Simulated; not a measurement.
Effect of uniaxial strain ε_zz = +0.50 % on YN

The parent structure is YN in the rock salt structure (space group Fm-3m, No. 225; a = 4.856 Å). Axes: x, y, z lie along the cube axes.

One thing is altered: uniaxial strain ε_zz = +0.50 %, all other strain components held at zero, atoms relaxed at fixed cell.

Method: DFT with PBEsol, PAW potentials and a 420 eV plane-wave cutoff, without spin-orbit coupling. Settings: 12×12×12 k-points, 0.05 eV Fermi–Dirac smearing.

The volume per atom increases by 0.072 Å³, from 14.31 Å³ to 14.39 Å³ and the space group changes from Fm-3m (No. 225) to I4/mmm (No. 139). The energy grows by 0.4 meV/atom and the pressure (mean of the normal stresses, compression positive) goes from zero to -0.84 GPa. The band gap is nearly the same (0.08 eV against 0.07 eV) and the gap character comes out as indirect, Γ → X. The smallest direct gap stays 0.45 eV and the valence-band top at Γ (three highest levels, from the VBM) changes from 0.00, 0.00, 0.00 eV to 0.00, 0.00, -0.02 eV. The valley order (the lowest conduction-band minima on the path, energy above the VBM, named in the base's zone) changes from X along ⟨100⟩ 0.08 eV to X along [100] 0.07 eV; X along [001] 0.09 eV and the stress (xx, yy, zz, yz, xz, xy; compression positive) comes out as (-0.41, -0.41, -1.69, 0.00, 0.00, 0.00) GPa.

Final structure:

```
CELL_PARAMETERS angstrom
      0.00000     2.42808     2.44022
      2.42808     0.00000     2.44022
      2.42808     2.42808     0.00000
ATOMIC_POSITIONS crystal
  Y  0.00000 0.00000 0.00000
  N  0.50000 0.50000 0.50000
```

Stability against distortions was not tested. A zero or small gap of YN can be the functional's error rather than a property of the material. k-point labels follow each cell's own Brillouin zone.
